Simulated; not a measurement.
The starting structures come from a database of crystals and need not be the phases stable at ambient conditions.

 Where the default PAW files enter, the runs use the earlier of the program's two default sets.

Given:

```yaml
crystal:
  lattice:
    - [3.99359, 0.00000, 0.00000]
    - [-1.99680, 3.45855, 0.00000]
    - [0.00000, 0.00000, 6.58611]
  atoms:
    - { symbol: Ga, position: [0.33333, 0.66667, 0.99998] }
    - { symbol: Ga, position: [0.66667, 0.33333, 0.49998] }
    - { symbol: As, position: [0.33333, 0.66667, 0.37402] }
    - { symbol: As, position: [0.66667, 0.33333, 0.87402] }
```

Space group of this cell: P6_3mc, wurtzite. The cell is taken as given.

Method: r2SCAN (plane waves, PAW).

The current runs along the normal of the first two printed vectors; no spin-orbit coupling. Scaled by the factor s: both lengths across the current (ions clamped). Meshes 12×12×6 and 12×12 across the current in all rows.

```csv
s,mean pressure (GPa),slowest mid-gap decay constant κ (1/Å)
0.98,3.2,0.069
1.00,0.0,0.059
1.02,-2.6,?
```

Task: Take the slope of the slowest mid-gap decay constant κ against ln s from the two given rows, extrapolate to s = 1.02, and say what the run there gives.

Result: Slope = (0.069 − 0.059) / ln 0.98 = -0.495 1/Å. The line gives 0.059 + (-0.495) × ln 1.02 = 0.049 1/Å. The run gives 0.045 1/Å, somewhat under the line. The rounding of κ is too coarse to fix the size of this miss well.
